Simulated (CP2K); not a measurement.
Converging shifted k-point meshes: Sn (Imma, 2 atoms in the cell)

```yaml
crystal:
  lattice:
    - [4.43169, 0.00000, 0.00000]
    - [-3.28391, 2.97587, 0.00000]
    - [-0.57389, -1.48793, 4.13480]
  atoms:
    - { symbol: Sn, position: [0.26568, 0.76568, 0.50000] }
    - { symbol: Sn, position: [0.00000, 0.00000, 0.00000] }
```

Method of the run: PBE, GPW, DZVP-MOLOPT-SR-GTH basis, GTH-PBE potentials (GTH_POTENTIALS) (CP2K).

Base settings: CUTOFF = 400 Ry; REL_CUTOFF = 50 Ry; SMEAR/METHOD = GAUSSIAN; SIGMA = 0.1 eV; KPOINTS/SCHEME = MONKHORST-PACK 5 5 5; XC_FUNCTIONAL = PBE; Sn/BASIS_SET = DZVP-MOLOPT-SR-GTH; Sn/POTENTIAL = GTH-PBE-q4; METHOD = GPW; EPS_DEFAULT = 1e-10.

Only quantities that move along the ladder and can be compared are tabulated.

The starting cell has typed, rounded lattice constants, without a prior relaxation at this level. Its lattice was rescaled by up to half a per cent. One atom was moved a little off its site on purpose. Values carry the incompleteness of an atom-centred basis. In the base run, with a pressure of about 4 GPa the cell is away from its equilibrium volume at this level. Without a gap this mesh is coarse (it stands for a supercell whose shortest vector is 16 Å).

| KPOINTS/SCHEME | free energy less the last step's (meV/atom) | pressure (GPa) | largest difference of a force vector from the last step's (eV/Å) |
|---|---|---|---|
| MONKHORST-PACK 2 2 2 | -739.18 | -1.14 | 0.013 |
| MACDONALD 3 3 3 0.1666666667 0.1666666667 0.1666666667 | 7.42 | 3.42 | 0.027 |
| MONKHORST-PACK 4 4 4 | 74.59 | 3.54 | 0.007 |
| MACDONALD 5 5 5 0.1 0.1 0.1 | 6.90 | 3.92 | 0.009 |
| MONKHORST-PACK 6 6 6 | 5.94 | 3.32 | 0.018 |
| MACDONALD 7 7 7 0.07142857143 0.07142857143 0.07142857143 | -5.72 | 3.33 | 0.007 |
| MONKHORST-PACK 8 8 8 | -0.62 | 3.55 | 0.006 |
| MACDONALD 9 9 9 0.05555555556 0.05555555556 0.05555555556 | 5.12 | 3.37 | 0.005 |
| MONKHORST-PACK 10 10 10 | 0.82 | 3.47 | 0.001 |
| MACDONALD 11 11 11 0.04545454545 0.04545454545 0.04545454545 | 0.42 | 3.50 | 0.006 |
| MONKHORST-PACK 12 12 12 | 0.00 | 3.41 | 0.000 |

Coarsest KPOINTS/SCHEME that holds the forces within 0.02 eV/Å of the last step, with all finer ones: MONKHORST-PACK 4 4 4; the step before is off by 0.027 eV/Å.

Coarsest KPOINTS/SCHEME that holds the pressure within 0.2 GPa of the last step, with all finer ones: MONKHORST-PACK 6 6 6; the step before is off by 0.51 GPa.

Coarsest KPOINTS/SCHEME that holds the free energy within 2 meV/atom of the last step, with all finer ones: MONKHORST-PACK 10 10 10; the step before is off by 5.1 meV/atom.
